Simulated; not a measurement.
# BAs, response to strain

Take BAs in the zinc blende structure (space group F-43m, No. 216; a = 4.732 Å) as the base. Axes: x, y, z lie along the cube axes.

Strains are applied to the cell along z, with the other cell strains held at zero, and any free atomic positions relax.

Computed with LDA/PAW, no spin-orbit coupling.

Notes on the quantities. energy relative to the base: free energy F.

```tsv
case	energy relative to the base	band gap	smallest direct gap	electron mass	gap character
base	0 meV/atom	1.11 eV	3.29 eV	1.3 mₑ along k, 0.22 mₑ across (off the special points)	–
uniaxial strain ε_zz = −3.00 %	+11 meV/atom	0.61 eV	3.01 eV	1.1 mₑ along k, 0.21 mₑ across (off the special points)	indirect, Γ → Γ–M (78 % along)
uniaxial strain ε_zz = −2.50 %	+7.6 meV/atom	0.70 eV	3.05 eV	1.1 mₑ along k, 0.21 mₑ across (off the special points)	indirect, Γ → Γ–M (78 % along)
uniaxial strain ε_zz = −2.00 %	+4.9 meV/atom	0.78 eV	3.10 eV	1.1 mₑ along k, 0.21 mₑ across (off the special points)	indirect, Γ → Γ–M (78 % along)
uniaxial strain ε_zz = −1.50 %	+2.7 meV/atom	0.86 eV	3.15 eV	1.1 mₑ along k, 0.21 mₑ across (off the special points)	indirect, Γ → Γ–M (78 % along)
uniaxial strain ε_zz = −1.00 %	+1.2 meV/atom	0.94 eV	3.20 eV	1.1 mₑ along k, 0.21 mₑ across (off the special points)	indirect, Γ → Γ–M (78 % along)
uniaxial strain ε_zz = +0.50 %	+0.3 meV/atom	1.07 eV	3.26 eV	1.2 mₑ along k, 0.22 mₑ across (off the special points)	indirect, Γ → Γ–X (82 % along)
uniaxial strain ε_zz = +1.00 %	+1.2 meV/atom	1.04 eV	3.22 eV	1.2 mₑ along k, 0.22 mₑ across (off the special points)	indirect, Γ → Γ–X (82 % along)
uniaxial strain ε_zz = +1.50 %	+2.7 meV/atom	1.01 eV	3.19 eV	1.2 mₑ along k, 0.22 mₑ across (off the special points)	indirect, Γ → Γ–X (82 % along)
uniaxial strain ε_zz = +2.50 %	+7.3 meV/atom	0.94 eV	3.13 eV	1.2 mₑ along k, 0.22 mₑ across (off the special points)	indirect, Γ → Γ–X (82 % along)
```

Effective masses come from finite differences of ±0.01 Å⁻¹. Along k means along the line from Γ to the band edge. Band edges are taken at sampled points several per cent of the line apart, so 78 % against 82 % doesn't show that the minimum moves. The masses are taken at these points too, so the small differences in the mass along k (1.1 to 1.3 mₑ) needn't be an effect of strain. The base's gap is indirect too, Γ → Γ–X (82 % along). Whether these cells are dynamically stable was not tested. k-point labels follow each cell's own Brillouin zone.
